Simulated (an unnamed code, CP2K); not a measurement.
An unnamed-code input for a self-consistent single point of Mg2Zn (Cmcm, 6 atoms in the cell) (DFT, PBEsol, plane waves, PAW files made with PBE):

Unnamed-code input:
```yaml
# Mg2Zn
crystal:
  lattice:
    - [4.75342000, -2.51125500, 0.00000000]
    - [4.75342000, 2.51125500, 0.00000000]
    - [0.00000000, 0.00000000, 4.73874000]
  atoms:
    - { symbol: Mg, position_ang: [6.22859636, 1.52704394, 3.55405500] }
    - { symbol: Mg, position_ang: [3.27824364, -1.52704394, 1.18468500] }
    - { symbol: Mg, position_ang: [6.22859636, -1.52704394, 1.18468500] }
    - { symbol: Mg, position_ang: [3.27824364, 1.52704394, 3.55405500] }
    - { symbol: Zn, position_ang: [4.75342000, -0.88124960, 3.55405500] }
    - { symbol: Zn, position_ang: [4.75342000, 0.88124960, 1.18468500] }
kpoints:
  mp_grid: { grid: [5, 5, 5] }
hamiltonian:
  xc: pbesol
  pseudopotentials: { paw: { folder: ./paw }, kind: paw }
scf:
  occupations: { method: gaussian, width: 0.272 eV }
output:
  forces: true
  eigenvalues: true
  stress: true
```

**Question.** Write the same calculation as an input for CP2K.

**Answer.** One input that does it (others would too):

```
&GLOBAL
  PROJECT mg2zn
  RUN_TYPE ENERGY_FORCE
  PRINT_LEVEL MEDIUM
&END GLOBAL
&FORCE_EVAL
  METHOD Quickstep
  STRESS_TENSOR ANALYTICAL
  &DFT
    BASIS_SET_FILE_NAME BASIS_MOLOPT
    POTENTIAL_FILE_NAME GTH_POTENTIALS
    &QS
      METHOD GPW
      EPS_DEFAULT 1E-10
    &END QS
    &MGRID
      CUTOFF 1000
      REL_CUTOFF 50
      NGRIDS 5
    &END MGRID
    &SCF
      SCF_GUESS ATOMIC
      EPS_SCF 1E-6
      MAX_SCF 100
      ADDED_MOS 11
      &DIAGONALIZATION
        ALGORITHM STANDARD
      &END DIAGONALIZATION
      &MIXING
        METHOD BROYDEN_MIXING
        ALPHA 0.3
        NBUFFER 10
      &END MIXING
      &SMEAR ON
        METHOD GAUSSIAN
        SIGMA [eV] 0.272
      &END SMEAR
    &END SCF
    &KPOINTS
      SCHEME MONKHORST-PACK 5 5 5
    &END KPOINTS
    &XC
      &XC_FUNCTIONAL
        &PBE
          PARAMETRIZATION PBESOL
        &END PBE
      &END XC_FUNCTIONAL
    &END XC
    &PRINT
      &MO
        EIGENVALUES T
        OCCUPATION_NUMBERS T
        NDIGITS 8
        FILENAME mo
        &EACH
          QS_SCF 0
        &END EACH
        ADD_LAST NUMERIC
      &END MO
      &MULLIKEN ON
      &END MULLIKEN
    &END PRINT
  &END DFT
  &SUBSYS
    &CELL
      A 5.37600300 0.00000000 0.00000000
      B 3.02987200 4.44086500 0.00000000
      C 0.00000000 0.00000000 4.73874000
      PERIODIC XYZ
    &END CELL
    &COORD
      SCALED
      Mg       0.35113000     0.95921000     0.75000000
      Mg       0.64887000     0.04079000     0.25000000
      Mg       0.95921000     0.35113000     0.25000000
      Mg       0.04079000     0.64887000     0.75000000
      Zn       0.67546000     0.32454000     0.75000000
      Zn       0.32454000     0.67546000     0.25000000
    &END COORD
    &KIND Mg
      BASIS_SET DZVP-MOLOPT-SR-GTH
      POTENTIAL GTH-PBE-q10
    &END KIND
    &KIND Zn
      BASIS_SET DZVP-MOLOPT-SR-GTH
      POTENTIAL GTH-PBE-q12
    &END KIND
  &END SUBSYS
  &PRINT
    &FORCES ON
    &END FORCES
    &STRESS_TENSOR ON
    &END STRESS_TENSOR
  &END PRINT
&END FORCE_EVAL
```

Basis settings and potentials, where a program has them, do not carry over. This input uses DFT PBEsol, GPW, DZVP-MOLOPT-SR-GTH basis, GTH-PBE potentials (GTH_POTENTIALS).

The starting cell comes from a database of computed structures (which also holds hypothetical and non-ambient phases and stackings), without a prior relaxation at this level.
